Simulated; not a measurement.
## Rock-salt LaS

Calculation: PBE-D3(BJ) (PAW).

Settings: plane-wave cutoff 500 eV, scalar-relativistic PAW data made under PBE.

Cell (relaxed at this level):

```xyz
2
Lattice="0.0000 2.9090 2.9090 2.9090 0.0000 2.9090 2.9090 2.9090 0.0000" Properties=species:S:1:pos:R:3 pbc="T T T"
La     0.0000     0.0000     0.0000
S      2.9090     2.9090     2.9090
```

```
Item                                 Value
---------------------------  -------------
equilibrium volume per atom  24.62 Å³/atom
lattice constant a                 5.818 Å
```

Note: the relaxation could not lower the start's symmetry, so the cell can be a saddle point above a distorted one.

Spin–orbit coupling is not included.

Computed values are for the static lattice.
